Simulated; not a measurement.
Cell and atoms of amorphous Si24O53Nb2:

```
CELL_PARAMETERS angstrom
     10.46772    -0.27798    -0.12033
     -0.27798    10.23001    -0.07217
     -0.12033    -0.07217    11.05346
ATOMIC_POSITIONS crystal
  Si 0.63673 0.85612 0.83848
  Si 0.78425 0.57624 0.11364
  Si 0.33829 0.00803 0.93828
  Si 0.01070 0.25816 0.03371
  Si 0.74840 0.30874 0.95985
  Si 0.28611 0.38946 0.42001
  Si 0.12346 0.55018 0.80494
  Si 0.48431 0.18573 0.52283
  Si 0.52651 0.62845 0.01327
  Si 0.28201 0.76541 0.09366
  Si 0.41800 0.95395 0.68943
  Si 0.58268 0.08254 0.03511
  Si 0.16051 0.78044 0.64517
  Si 0.70008 0.27616 0.67555
  Si 0.85733 0.89282 0.40969
  Si 0.10698 0.32362 0.63199
  Si 0.00621 0.72126 0.98740
  Si 0.19323 0.20325 0.84493
  Si 0.86477 0.34714 0.47746
  Si 0.90263 0.09128 0.62247
  Si 0.94930 0.60386 0.34686
  Si 0.93636 0.89018 0.79449
  Si 0.33909 0.41965 0.96070
  Si 0.17500 0.32589 0.16835
  O  0.23350 0.51255 0.90166
  O  0.40007 0.78598 0.46909
  O  0.02041 0.81505 0.69664
  O  0.54689 0.87223 0.71591
  O  0.30402 0.38046 0.10041
  O  0.06690 0.26703 0.89800
  O  0.78348 0.84426 0.79089
  O  0.17621 0.20395 0.69654
  O  0.88944 0.74131 0.40219
  O  0.76324 0.38057 0.58006
  O  0.54909 0.26258 0.64390
  O  0.19861 0.06206 0.90695
  O  0.05422 0.42913 0.72442
  O  0.09343 0.62330 0.30843
  O  0.13492 0.71100 0.06827
  O  0.58135 0.72543 0.90800
  O  0.99409 0.86753 0.92980
  O  0.92787 0.97875 0.52508
  O  0.63713 0.62082 0.11883
  O  0.39002 0.28545 0.45977
  O  0.19470 0.64308 0.70779
  O  0.58354 0.15019 0.41613
  O  0.77727 0.45215 0.01850
  O  0.00772 0.61349 0.87652
  O  0.70378 0.92603 0.42260
  O  0.61679 0.23409 0.00019
  O  0.04750 0.39786 0.10992
  O  0.97184 0.24380 0.56804
  O  0.48439 0.48441 0.95184
  O  0.82150 0.24502 0.37044
  O  0.29325 0.81518 0.23343
  O  0.93981 0.48187 0.44775
  O  0.64543 0.05809 0.16984
  O  0.19851 0.31998 0.31107
  O  0.11258 0.17889 0.11931
  O  0.63840 0.97830 0.93835
  O  0.86042 0.21702 0.01517
  O  0.74404 0.31795 0.81225
  O  0.14970 0.76799 0.50015
  O  0.42117 0.05001 0.57338
  O  0.33878 0.53449 0.38747
  O  0.31190 0.85908 0.97820
  O  0.41830 0.03995 0.81639
  O  0.27696 0.88143 0.68984
  O  0.42785 0.07386 0.04851
  O  0.83823 0.54586 0.24785
  O  0.75718 0.13375 0.63695
  O  0.32694 0.28691 0.87708
  O  0.87863 0.99212 0.29459
  O  0.39561 0.66298 0.08028
  O  0.18875 0.39737 0.53294
  O  0.87588 0.69398 0.06074
  O  0.95202 0.04705 0.75515
  Nb 0.71880 0.08205 0.32471
  Nb 0.27506 0.71332 0.38242
```

Methods: PBE, scalar-relativistic without spin-orbit coupling; r2SCAN, scalar-relativistic without spin-orbit coupling; HSE06, scalar-relativistic without spin-orbit coupling. Neutral PBE cell, which sets geometry, pressure and energy: sampling: a 2×2×2 Γ-centred mesh; Fermi-Dirac width 0.02 eV; no spin polarisation. Exact exchange is cut at the faces of this 10 Å cell, which leaves hybrid gaps a finite-size error.

Preparation: random packing, a CHGNet melt and quench, and a DFT relaxation. O atoms were pushed apart under 1.9 Å during the dynamics, to hinder bonds among them. The hot cell started wider than the set density and was brought back towards it in steps. It is the lowest in DFT energy of 2 quenches. It is a model cell: composition and starting density were chosen by hand, and all elements were melted together. No dispersion term was used. Its density started from a set value of 2.40 and ended at 2.40 g/cm³. The quench (nominally 480 K/ps over its main leg) was far faster than any real one, so the model tends to hold more defects than a real film. Values belong to this one cell and scatter from quench to quench. The volume was held where the preparation left it and the shape relaxed.

Give the pressure, the energy against reference phases and the spacing of the highest filled and lowest empty levels.


| Quantity | Result |
|---|---|
| Pressure on a 2×2×2 Γ-centred mesh | 16.1 kbar |
| Largest force and stress component on that mesh (the relaxation ran on the zone centre alone) | 0.04 eV/Å and 1.6 GPa |
| Energy relative to alpha cristobalite + Nb2O5 (C2/m) (lowest mix at this level among the phases computed, not always the ambient ones) | 0.146 eV/atom |
| Gap between localised states on a 2×2×2 Γ-centred mesh (PBE) | 2.94 eV |
| Gap between localised states at the zone centre (PBE) | 2.94 eV |
| Gap between localised states at the zone centre (r2SCAN) | 3.34 eV |
| Gap between localised states at the zone centre (HSE06) | 4.53 eV |
| Distance between the nearest levels spread over more than a fifth of the atoms or a third of the atoms of their main element (six at least) (PBE, zone centre) | 5.23 eV |

At PBE and the zone centre, how localised are the states just below and above the Fermi level (participation number: the atoms over which a state spreads)?

The highest filled state is spread over 3.1 atoms' worth, largest on O38, with weights by element (charge in smoothed Voronoi cells) O 0.93, Si 0.04, Nb 0.03. The lowest empty state is spread over 2.4 atoms' worth, largest on Nb78, with weights by element (charge in smoothed Voronoi cells) Nb 0.63, O 0.32, Si 0.04.

At PBE the levels at both edges of the gap are localised (band-tail or defect states), and the nearest spread-out levels lie 5.2 eV apart at the zone centre.

Bonds are counted up to Si-Si 2.60 Å, Si-O 2.00 Å, Si-Nb 2.78 Å, O-O 1.58 Å, O-Nb 2.53 Å, Nb-Nb 3.12 Å. Two cations that share two anions don't count as bonded, nor two that share one unless they lie closer than Si-Si 2.38 Å, Si-Nb 2.71 Å, Nb-Nb 3.04 Å.

Added carriers, by PBE, scalar-relativistic without spin-orbit coupling on the zone centre alone. Charged cells keep the cell fixed and stand in a uniform background, with no image correction, at a width of 0.01 eV; where the count is odd the moment is locked at 1 μB, unless the neutral cell bore moments. Each starts from the undistorted neutral geometry alone. PBE's self-interaction favours spread-out carriers, so it can miss traps that a hybrid finds.

What happens at PBE when the cell takes an extra electron and the atoms relax?

Relaxation lowers the charged cell by 0.53 eV. The largest moves are O46 0.24 Å, O57 0.18 Å, O44 0.12 Å, O73 0.11 Å. The level that holds the added charge spreads over 2.2 atoms' worth, most on Nb78 (weight 0.67): a localised (trapped) carrier, which neighbours of that atom can share. No bond crosses its cut-off with a change of over 0.15 Å (metal-metal contacts aside). Made neutral again at that geometry, the cell lies +0.66 eV from the neutral start.

What happens at PBE when the cell takes a hole and the atoms relax?

Relaxation lowers the charged cell by 0.36 eV. The largest moves are O38 0.29 Å, Si21 0.22 Å, O33 0.22 Å, Nb79 0.19 Å. The level that was emptied spreads over 2.8 atoms' worth, most on O38 (weight 0.56): a localised (trapped) carrier, which neighbours of that atom can share. No bond crosses its cut-off with a change of over 0.15 Å (metal-metal contacts aside). Made neutral again at that geometry, the cell lies +0.85 eV from the neutral start.

A PBE run started with 1 μB on atoms that lack a bond or may hold spare charge lost its moments; other starts weren't tried.
